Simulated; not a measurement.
Start of a relaxation of (Ga,Nb)N alloy cell Ga5Nb3N8 (rock salt start), prepared with a machine-learned potential:

```
CELL_PARAMETERS angstrom
      0.13543     4.45531     4.38288
      4.49829     0.09416     4.42225
      4.98705     4.97721    -0.39244
ATOMIC_POSITIONS crystal
  Ga 0.91264 0.92409 0.22597
  Ga 0.03898 0.03356 0.54495
  Nb 0.02391 0.51840 0.94991
  Ga 0.97711 0.45243 0.59959
  Nb 0.52048 0.02599 0.94698
  Ga 0.45301 0.97338 0.60152
  Nb 0.48367 0.48623 0.99616
  Ga 0.54031 0.54440 0.36139
  N  0.26609 0.26311 0.16394
  N  0.24809 0.24545 0.76087
  N  0.28646 0.75974 0.18046
  N  0.24629 0.74607 0.76993
  N  0.75561 0.29068 0.18368
  N  0.74987 0.24413 0.77067
  N  0.76390 0.75999 0.17367
  N  0.73359 0.73234 0.77032
```

Calculation: PBE (plane waves to 420 eV, PAW). Spin–orbit coupling is left out; the runs are not spin-polarised. Its k-point mesh 5×5×5, Fermi–Dirac width 0.05 eV.

Held fixed: nothing of the cell; free forces relaxed under 0.03 eV/Å.

### Question
What does it relax into, and how much energy is released?

### Answer
The energy falls by 3.174 eV, and the end has space group P1.

```
CELL_PARAMETERS angstrom
      0.61103     5.02901     3.58786
      4.63914     0.18016     4.02877
      5.80942     6.77016    -0.97659
ATOMIC_POSITIONS crystal
  Ga 0.81625 0.95675 0.23562
  Ga 0.07431 0.98856 0.59357
  Nb 0.98181 0.56184 0.99049
  Ga 0.09862 0.42416 0.64802
  Nb 0.47391 0.03272 0.93421
  Ga 0.54697 0.91069 0.60431
  Nb 0.51434 0.46537 0.97464
  Ga 0.39533 0.60029 0.30905
  N  0.23698 0.28983 0.10187
  N  0.34171 0.18993 0.76049
  N  0.23304 0.79312 0.13710
  N  0.28686 0.71337 0.81254
  N  0.68822 0.32700 0.14385
  N  0.79509 0.24537 0.78726
  N  0.69650 0.77776 0.17223
  N  0.82005 0.72326 0.79475
```
